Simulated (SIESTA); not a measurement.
## A short convergence ladder for CoO (R3m, 4 atoms in the cell)

```yaml
crystal:
  lattice:
    - [4.23870, 2.11935, 2.11935]
    - [2.11935, 4.23870, 2.11935]
    - [2.11935, 2.11935, 4.23870]
  atoms:
    - { symbol: Co, position: [0.00341, 0.00341, 0.00341], spin: 3.0 }
    - { symbol: Co, position: [0.50000, 0.50000, 0.50000], spin: -3.0 }
    - { symbol: O, position: [0.25000, 0.25000, 0.25000] }
    - { symbol: O, position: [0.75000, 0.75000, 0.75000] }
```
(The spins are starting values, not results.)

Base method: GGA PBE, numerical atomic orbitals TZP, PseudoDojo PBE standard norm-conserving potentials (rewritten from UPF to PSML) run with SIESTA.

Base settings: XC.functional = GGA; XC.authors = PBE; potentials = PseudoDojo PBE standard; PAO.BasisSize = TZP; PAO.EnergyShift = 0.01 Ry; MeshCutoff = 300 Ry; kgrid.MonkhorstPack = 4 4 4; OccupationFunction = FD; ElectronicTemperature = 580.23 K; Spin = polarized.

**The setting basis size**

Moved along: PAO.BasisSize.

The mesh stays at the base's, so the ladder's end is converged at best in this setting alone.

The sets are ordered by size and need not be nested.

Only quantities that move along the ladder and can be compared are tabulated.

```tsv
basis (functions)	pressure (GPa)	largest difference of a force vector from the last step's (eV/Å)
SZ (28)	-15.31	0.077
SZP (44)	-3.79	0.017
DZ (48)	-23.38	0.044
TZP (84)	-5.60	0.000
```

Coarsest basis (functions) that holds the forces within 0.02 eV/Å: not settled: the last two steps still differ by 0.044 eV/Å, over half the tolerance, so the ladder does not show it.

Coarsest basis (functions) that holds the pressure within 1 GPa: not settled: the last two steps still differ by 18 GPa, over half the tolerance, so the ladder does not show it.

On the base run: the starting cell has typed, rounded lattice constants, without a prior relaxation at this level. Its lattice was rescaled by up to half a per cent. One atom was moved a little off its site on purpose. The magnetic order is the one reached from the typed start; others were not searched systematically. Values carry the incompleteness of an atom-centred basis. In the base run, with a pressure of about -6 GPa the cell is away from its equilibrium volume at this level. Without a gap this mesh is coarse (it stands for a supercell whose shortest vector is 12 Å).

Left out of this page: 1 run of the series failed or unconverged.
